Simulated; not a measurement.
Input of the mobility step, LDA, finite-displacement electron-phonon coupling, linearised Boltzmann equation, C (Fd-3m). Condition of this run: hydrostatic pressure 25 GPa (the target of the relaxation).

Input:
```
crystal:
  lattice:
    - [0.0, 1.737280401, 1.737280401]
    - [1.737280401, 0.0, 1.737280401]
    - [1.737280401, 1.737280401, 0.0]
  atoms:
    - { symbol: C, position: [0.0, 0.0, 0.0] }
    - { symbol: C, position: [0.25, 0.25, 0.25] }
kpoints:
  mp_grid: { grid: [8, 8, 8] }
hamiltonian:
  xc: lda
  pseudopotentials: { kind: paw }
scf:
  occupations: { method: fixed }
phonons:
  supercell: [4, 4, 4]
  carrier_mobility: { temperatures: [150, 200, 250, 300, 350, 400, 500, 600] }
```

An excerpt of its output:

```
--- Carrier mobility (electrons): potentials and phonons of a 4×4×4 supercell ---
  scattering by the run's harmonic phonons alone; scattering by impurities, by other carriers and their screening is left out, and so is spin–orbit coupling
  band edge at 18.8130 eV
  valley at (0.0000 0.3710 0.3710), 6 points alike, 0.00 meV above the edge
  a displaced site's charge and quadrupole, each over the dielectric constant: up to 0.000 e and 0.196 e·Å; the charges' sum missed by 0.134 e
  the run chose the mesh 124×124×124 (1.5 steps from a valley's bottom to the thermal energy of 150 K, as the couplings on a denser one leave too little of the memory); type phonons.carrier_mobility.mesh for another
  mobility, cm²/(V·s), of a tensor a third of its trace; what the velocities' spread within the cells of the mesh adds; mean energy transported, in kT; Lorenz number, in (k/e)²:
           mesh  steps/k_T     T (K)         cm⁻³     solution         MRTA        SERTA  in cells    energy    Lorenz
    124×124×124       1.44    150.00          few     5.2652e3     5.2391e3     5.1502e3    8.41 %     1.967     1.921
    124×124×124       1.66    200.00          few     3.2994e3     3.2872e3     3.2303e3    6.31 %     1.966     1.879
    124×124×124       1.86    250.00          few     2.2669e3     2.2590e3     2.2212e3    5.02 %     1.953     1.782
    124×124×124       2.04    300.00          few     1.6286e3     1.6229e3     1.5975e3    4.15 %     1.931     1.648
    124×124×124       2.20    350.00          few     1.1990e3     1.1947e3     1.1777e3    3.53 %     1.901     1.503
    124×124×124       2.35    400.00          few     8.9914e2     8.9579e2     8.8448e2    3.07 %     1.866     1.372
    124×124×124       2.63    500.00          few     5.3282e2     5.3077e2     5.2572e2    2.46 %     1.791     1.190
    124×124×124       2.88    600.00          few     3.3852e2     3.3727e2     3.3491e2    2.08 %     1.727     1.112
       62×62×62       0.72    150.00          few     5.7509e3     5.7219e3     5.7272e3   32.06 %     1.860     1.899
       62×62×62       0.83    200.00          few     3.4918e3     3.4770e3     3.4760e3   24.79 %     1.892     1.882
       62×62×62       0.93    250.00          few     2.3545e3     2.3452e3     2.3425e3   20.01 %     1.902     1.794
       62×62×62       1.02    300.00          few     1.6705e3     1.6641e3     1.6612e3   16.61 %     1.896     1.659
       62×62×62       1.10    350.00          few     1.2198e3     1.2150e3     1.2126e3   14.12 %     1.878     1.512
       62×62×62       1.18    400.00          few     9.0960e2     9.0598e2     9.0421e2   12.26 %     1.850     1.379
       62×62×62       1.32    500.00          few     5.3571e2     5.3357e2     5.3283e2    9.79 %     1.784     1.193
       62×62×62       1.44    600.00          few     3.3941e2     3.3812e2     3.3790e2    8.26 %     1.723     1.113
  SERTA leaves out what is scattered into a state
  not converged in the mesh: from the mesh of half the divisions the mobility moves by up to 9.23 %; 8.4 % of it stand in the velocities' spread within the cells; MRTA moves by up to 9.21 %; SERTA moves by up to 11.20 % and is not to be used
  the changes of the potential over all sites missed a rigid shift's by 0.00 % (the site terms' by 0.40 %)
  the long waves of the potentials, up to 0.783 1/Å, are read off 3 elongated supercells
  the phonons are corrected at the wavevectors of the elongated supercells: the repeat alone misses a frequency there by up to 2.70 %, and what leaves one of them out by up to 1.66 %
```

Scattering by harmonic phonons alone: no impurities, screening or carrier-carrier scattering, bands fixed at 0 K. From a coarser fine mesh the values given move by up to 9 % (at 150 K). The mesh was bound by memory.
